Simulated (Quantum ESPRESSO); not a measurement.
**Quantum ESPRESSO run on YGa (Cmcm, 4 atoms in the cell): self-consistent single point**

Method of the run: LDA (PZ), GBRV 1.5 ultrasoft (LDA) pseudopotentials (plane waves; Quantum ESPRESSO).

This input was run:

```fortran
&control
  calculation = 'scf',
  prefix = 'yga',
  outdir = './out',
  pseudo_dir = './',
  tprnfor = .true.,
  tstress = .true.,
/
&system
  ibrav = 0,
  nat = 4,
  ntyp = 2,
  ecutwfc = 50,
  ecutrho = 400,
  occupations = 'smearing',
  smearing = 'fermi-dirac',
  degauss = 0.0073499,
/
&electrons
  conv_thr = 1.0d-9,
/
ATOMIC_SPECIES
Y     88.9058  y_lda_v1.4.uspp.F.UPF
Ga    69.7230  ga_lda_v1.4.uspp.F.UPF
ATOMIC_POSITIONS crystal
Y     0.8609300000    0.1390700000    0.7500000000
Y     0.1390700000    0.8609300000    0.2500000000
Ga    0.5742400000    0.4257600000    0.7500000000
Ga    0.4257600000    0.5742400000    0.2500000000
K_POINTS automatic
6 6 6  0 0 0
CELL_PARAMETERS bohr
   4.1442185242   -10.3776502216     0.0000000000
   4.1442185242    10.3776502216     0.0000000000
   0.0000000000     0.0000000000     7.7753234932
```

Log, with long lists cut:

```
     Message from routine setup:
     using ibrav=0 with symmetry is DISCOURAGED, use correct ibrav instead
     G-vector sticks info
     --------------------
     sticks:   dense  smooth     PW     G-vecs:    dense   smooth      PW
     Sum        2741    1377    437                90353    31983    5639

     bravais-lattice index     =            0
     lattice parameter (alat)  =      11.1745  a.u.
     unit-cell volume          =     668.7906 (a.u.)^3
     number of atoms/cell      =            4
     number of atomic types    =            2
     number of electrons       =        60.00
     number of Kohn-Sham states=           36
     kinetic-energy cutoff     =      50.0000  Ry
     charge density cutoff     =     400.0000  Ry
     scf convergence threshold =      1.0E-09
     mixing beta               =       0.7000
     number of iterations used =            8  plain     mixing
     Exchange-correlation=  SLA  PZ   NOGX NOGC
                           (   1   1   0   0   0   0   0)

     crystal axes: (cart. coord. in units of alat)
               a(1) = (   0.370863  -0.928688   0.000000 )
               a(2) = (   0.370863   0.928688   0.000000 )
               a(3) = (   0.000000   0.000000   0.695808 )

     reciprocal axes: (cart. coord. in units 2 pi/alat)
               b(1) = (  1.348207 -0.538394  0.000000 )
               b(2) = (  1.348207  0.538394 -0.000000 )
               b(3) = ( -0.000000  0.000000  1.437179 )

     ./y_lda_v1.4.uspp.F.UPF
     Pseudo is Ultrasoft + core correction, Zval = 11.0
     Using radial grid of  885 points,  6 beta functions with:
     Q(r) pseudized with  8 coefficients,  rinner =    1.200   1.200   1.200
                                                       1.200   1.200

     ./ga_lda_v1.4.uspp.F.UPF
     Pseudo is Ultrasoft + core correction, Zval = 19.0
     Using radial grid of  871 points,  6 beta functions with:
     Q(r) pseudized with  8 coefficients,  rinner =    1.250   1.250   1.250
                                                       1.250   1.250

     atomic species   valence    mass     pseudopotential
     Y                11.00    88.90580     Y ( 1.00)
     Ga               19.00    69.72300     Ga( 1.00)

      8 Sym. Ops., with inversion, found ( 4 have fractional translation)

   Cartesian axes

     site n.     atom                  positions (alat units)
         1        Y      tau(   1) = (   0.3708628  -0.6703825   0.5218556  )
         2        Y      tau(   2) = (   0.3708628   0.6703825   0.1739519  )
         3        Ga     tau(   3) = (   0.3708628  -0.1378915   0.5218556  )
         4        Ga     tau(   4) = (   0.3708628   0.1378915   0.1739519  )

     number of k points=    52  Fermi-Dirac smearing, width (Ry)=  0.0073
                       cart. coord. in units 2pi/alat
        k(    1) = (   0.0000000   0.0000000   0.0000000), wk =   0.0092593
        k(    2) = (   0.0000000   0.0000000   0.2395298), wk =   0.0185185
        k(    3) = (   0.0000000   0.0000000   0.4790597), wk =   0.0185185
   [... 49 lines left out ...]

     Dense  grid:    90353 G-vectors     FFT dimensions: (  72,  72,  50)

     Smooth grid:    31983 G-vectors     FFT dimensions: (  54,  54,  36)

     Initial potential from superposition of free atoms

     starting charge      57.9925, renormalised to      60.0000

     Self-consistent Calculation

     iteration #  1     ecut=    50.00 Ry     beta= 0.70
     Davidson diagonalization with overlap
     ethr =  1.00E-02,  avg # of iterations =  2.0

     total energy              =   -1012.01765078 Ry
     estimated scf accuracy    <       6.34763804 Ry

     iteration #  2     ecut=    50.00 Ry     beta= 0.70
     Davidson diagonalization with overlap
     ethr =  1.00E-02,  avg # of iterations =  2.7

     total energy              =   -1014.94108705 Ry
     estimated scf accuracy    <       6.11458880 Ry

     iteration #  3     ecut=    50.00 Ry     beta= 0.70
     Davidson diagonalization with overlap
     ethr =  1.00E-02,  avg # of iterations =  2.0

     total energy              =   -1015.72871735 Ry
     estimated scf accuracy    <       0.32979915 Ry

   [... 7 blocks of this kind left out ...]

     iteration # 11     ecut=    50.00 Ry     beta= 0.70
     Davidson diagonalization with overlap
     ethr =  3.66E-11,  avg # of iterations =  4.1

     total energy              =   -1015.78656070 Ry
     estimated scf accuracy    <          1.4E-09 Ry

     iteration # 12     ecut=    50.00 Ry     beta= 0.70
     Davidson diagonalization with overlap
     ethr =  2.28E-12,  avg # of iterations =  5.0

     End of self-consistent calculation

          k = 0.0000 0.0000 0.0000 (  4023 PWs)   bands (ev):

   -83.2681 -83.2608 -83.2499 -83.2458 -83.2343 -83.2335 -32.5265 -32.4944
   -12.6828 -12.5599 -12.5376 -12.5139 -12.4290 -12.4191  -4.2659  -4.1872
    -4.1393  -4.1342  -4.0685  -3.9881  -3.9845  -3.9609  -3.9504  -3.8801
     1.6537   5.6626   8.5017   9.3976   9.6830  10.1921  10.8279  11.3998
    11.7581  12.6261  13.0253  13.1327

          k = 0.0000 0.0000 0.2395 (  4011 PWs)   bands (ev):

   -83.2676 -83.2616 -83.2494 -83.2459 -83.2343 -83.2335 -32.5235 -32.4956
   -12.6642 -12.5552 -12.5512 -12.5154 -12.4490 -12.4441  -4.2646  -4.1570
    -4.1412  -4.1290  -4.0796  -3.9836  -3.9788  -3.9695  -3.9592  -3.8848
     1.9211   5.7222   8.5013   8.7056   9.2974  10.5667  10.6570  10.7759
    11.7726  12.8568  13.1536  13.1978

   [... 50 blocks of this kind left out ...]

     the Fermi energy is     9.9605 ev

!    total energy              =   -1015.78656070 Ry
     estimated scf accuracy    <          7.6E-11 Ry
     smearing contrib. (-TS)   =      -0.00878755 Ry
     internal energy E=F+TS    =   -1015.77777316 Ry

     The total energy is F=E-TS. E is the sum of the following terms:
     one-electron contribution =    -842.43221240 Ry
     hartree contribution      =     441.96514462 Ry
     xc contribution           =    -150.00158828 Ry
     ewald contribution        =    -465.30911708 Ry

     convergence has been achieved in  12 iterations

     Forces acting on atoms (cartesian axes, Ry/au):

     atom    1 type  1   force =     0.00000000   -0.00335988   -0.00000000
     atom    2 type  1   force =     0.00000000    0.00335988   -0.00000000
     atom    3 type  2   force =     0.00000000   -0.00205605    0.00000000
     atom    4 type  2   force =     0.00000000    0.00205605    0.00000000

     Total force =     0.005571     Total SCF correction =     0.000026

          total   stress  (Ry/bohr**3)                   (kbar)     P=      -66.08
  -0.00045795  -0.00000000   0.00000000          -67.37       -0.00        0.00
   0.00000000  -0.00042835   0.00000000            0.00      -63.01        0.00
   0.00000000   0.00000000  -0.00046129            0.00        0.00      -67.86

   JOB DONE.
```

The run converged in 12 iterations.

The starting cell comes from a database of computed structures (which also holds hypothetical and non-ambient phases and stackings), without a prior relaxation at this level. Its lattice was rescaled by a random factor within 2.5 % of one. With a pressure of about -7 GPa the cell is away from its equilibrium volume at this level.

Cost on one core of a shared machine: roughly 8 min.
